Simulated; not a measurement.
**HfS2: thickness series**

Base system: HfS₂ in the CdI2 type structure (space group P-3m1, No. 164; a = 3.6057 Å, c = 5.7676 Å; layered, stacked along the Cartesian z axis).

Free-standing slabs (3 atom(s) a layer) normal to the stacking axis with 15 Å of vacuum; in-plane cell relaxed.

Method: PBE-D3(BJ) (PAW, without spin-orbit coupling).

Notes on the quantities. excess energy per area of both faces: slab less bulk energy over the cell's area: twice a surface energy.

```tsv
variant	excess energy per area of both faces	band gap	thickness between the outermost nuclei	smallest direct gap	in-plane lattice parameter a
base	–	0.85 eV	–	1.81 eV	3.606 Å
1 layer	?	?	?	?	?
2 layers	0.41 J/m²	1.13 eV	8.70 Å	2.00 eV	3.612 Å
3 layers	0.42 J/m²	1.09 eV	14.48 Å	1.91 eV	3.610 Å
```

Question: What belongs in the blanks?

Answer: 
- 1 layer, excess energy per area of both faces: 0.39 J/m²
- 1 layer, band gap: 1.21 eV
- 1 layer, thickness between the outermost nuclei: 2.91 Å
- 1 layer, smallest direct gap: 2.06 eV
- 1 layer, in-plane lattice parameter a: 3.617 Å

Slab and bulk use different k-meshes, which limits the precision of the excess energy. With Hf present, leaving out spin-orbit coupling can change the band edges. Whether these cells are dynamically stable was not tested.
